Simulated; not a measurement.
Band edges of rocksalt LiF (Fm-3m) under hydrostatic pressure

Cell and atoms are relaxed with PBEsol to each stress (compression positive); bands and masses by r2SCAN, rigid bands (plane waves, PAW, scalar-relativistic).

```yaml
crystal:
  lattice:
    - [0.00000, 2.00394, 2.00394]
    - [2.00394, 0.00000, 2.00394]
    - [2.00394, 2.00394, 0.00000]
  atoms:
    - { symbol: Li, position: [0.00000, 0.00000, 0.00000] }
    - { symbol: F, position: [0.50000, 0.50000, 0.50000] }
```

```tsv
stress (GPa)	ln(V/V₀) (%)	gap (eV)	mean mₑ*
-3.60	5.59	9.691	0.86
-2.40	3.57	9.872	0.87
-1.20	1.70	10.042	0.88
0	0	10.202	0.89
1.20	-1.62	10.356	0.90
2.40	-3.13	10.503	0.91
4.80	-5.90	10.781	0.93
7.20	-8.39	11.041	0.94
```

 Masses are conductivity masses at 300 K in electron masses, harmonic means over x, y and z.

Problem. Estimate the bulk modulus from the two loads next to zero.

Solution. B ≈ −Δp/Δln V = 2.40 GPa/3.32 % = 72 GPa (PBEsol), a mean over this interval.

Problem. How fast does the gap move on either side of zero load?

Solution. Under tension, (10.042 − 10.202) eV over -1.20 GPa = 133 meV/GPa, or about -9.4 eV per unit ln V; under compression, (10.356 − 10.202) eV over 1.20 GPa = 128 meV/GPa, or about -9.5 eV per unit ln V. The two slopes part by only 5 meV/GPa, which is close to what the resolution of the band edges (about 0.002 eV each) allows. The whole table shows the trend clearly, though: the more the crystal is compressed, the less the gap widens per GPa.

Masses are those of dilute carriers in rigid bands with one relaxation time, without polarons. Third decimals of gaps are kept for the arithmetic. Spin-orbit coupling is left out. Every relaxation keeps the rocksalt phase (space group Fm-3m under this load), so a transition, a distortion that breaks the symmetry or fracture can't show.
